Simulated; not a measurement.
The parent structure is GaN in the zinc blende structure (space group F-43m, No. 216).

```
CELL_PARAMETERS angstrom
      0.00000     2.24896     2.24896
      2.24896     0.00000     2.24896
      2.24896     2.24896     0.00000
ATOMIC_POSITIONS crystal
  N  0.75000 0.75000 0.75000
  Ga 0.00000 0.00000 0.00000
```

The other end (x = 1) is InN in the zinc blende structure (space group F-43m, No. 216): 15.62 Å³/atom, gap zero; this end may not be an ambient phase.

Computed with plane-wave PAW DFT at the r2SCAN level (unnamed code 500 eV), no SOC.

Base values:

* **Band gap**: 2.17 eV
* **Valence-band top at Γ**: 0.00, 0.00, 0.00 eV
* **Electron mass**: 0.17 mₑ (at Γ)

It is then changed as follows: In replaces 25.0 % of the Ga, ordered in a cell of 8 atoms (starting symmetry P-4m2) and fully relaxed.

Starting cell:

```xyz
8
Lattice="0.0000 -2.3168 -2.3168 0.0000 -2.3168 2.3168 -9.2671 0.0000 0.0000" Properties=species:S:1:pos:R:3 pbc="T T T"
N     -5.7919    -1.1584    -1.1584
N     -3.4752    -3.4752    -1.1584
N     -1.1584    -1.1584    -1.1584
N     -8.1087    -3.4752    -1.1584
Ga     0.0000     0.0000     0.0000
Ga    -6.9503    -2.3168     0.0000
In    -4.6336     0.0000     0.0000
Ga    -2.3168    -2.3168     0.0000
```

Problem. Predict the new band gap, mixing energy, valence-band top at Γ, deviation of the volume from the linear and electron mass.

Solution. The band gap decreases by 0.93 eV (2.17 eV → 1.24 eV); the mixing energy is +0.04 eV/atom (to 0.01 eV only: unlike meshes or grids); the valence-band top at Γ (three highest levels, from the VBM) becomes 0.00, 0.00, -0.21 eV (base: 0.00, 0.00, 0.00 eV); the deviation of the volume from the linear (Vegard-type) interpolation amounts to -0.8 %; the electron mass changes from 0.17 mₑ (at Γ) to 0.13 mₑ along c, 0.12 mₑ across (at Γ).

Each cell is one ordered arrangement of few atoms, which overstates ordering effects compared with a random alloy. Effective masses come from finite differences of ±0.01 Å⁻¹. No phonon test of stability was made. All final runs are without spin polarisation. This is not the structure that GaN has at room temperature and ambient pressure. This is not the structure that InN has at room temperature and ambient pressure. The zero or small gap of InN can change with the level of theory.
